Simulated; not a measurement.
## Ru: response to strain

Take Ru in the hcp (Mg type) structure (space group P6_3/mmc, No. 194; a = 2.676 Å, c = 4.224 Å; relaxed with 0.1 eV smearing) as the base. Axes: x lies along a and z along c of the hexagonal cell.

Strains are applied to the cell and any free atomic positions relax.

Calculations: LDA, without spin-orbit coupling.

Candidates:
(a) uniaxial strain ε_xx = +0.50 %
(b) uniaxial strain ε_xx = −1.50 %
(c) uniaxial strain ε_xx = −1.00 %

Notes on the quantities. energy relative to the base: free energy F.

Problem. Order them by energy relative to the base, highest first.

Solution. (b) uniaxial strain ε_xx = −1.50 % (+6.3 meV/atom), (c) uniaxial strain ε_xx = −1.00 % (+2.8 meV/atom), (a) uniaxial strain ε_xx = +0.50 % (+0.7 meV/atom)

Stability against distortions was not tested. The final runs are not spin-polarised.
